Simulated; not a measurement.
Structures of equal composition on the (100) surface of rock-salt TiC: Nb on all Ti sites of the second plane; Nb on all Ti sites of the top plane. The slabs share one bottom face, and each structure is named by its start. These are constructed structures in small cells; real faces may alloy, dewet or reconstruct in larger ones, and not all known structures of the face are among them. Slabs of about 10 Å with all that they carry, Fermi-Dirac smearing of 0.1 eV. Bottom of the slabs: a bare face, its two planes held. Relaxed from the named starts with such symmetry as they have, on meshes of like density; energies extrapolated to zero smearing; no spin-orbit coupling, no U. Spin-polarised runs, if any, are marked in brackets, and their order is one that fits the cell; the others ran without spin.

Host crystal: rock-salt TiC, a metal or without a clear band gap (PBE).

Level of theory: r2SCAN, at the PBE geometry (plane waves to 500 eV, PAW).

### Question
Put the candidates in order of energy per 1x1 cell, lowest first, for r2SCAN, at the PBE geometry.

### Answer
Nb on all Ti sites of the top plane (0.000 eV), Nb on all Ti sites of the second plane (0.307 eV)
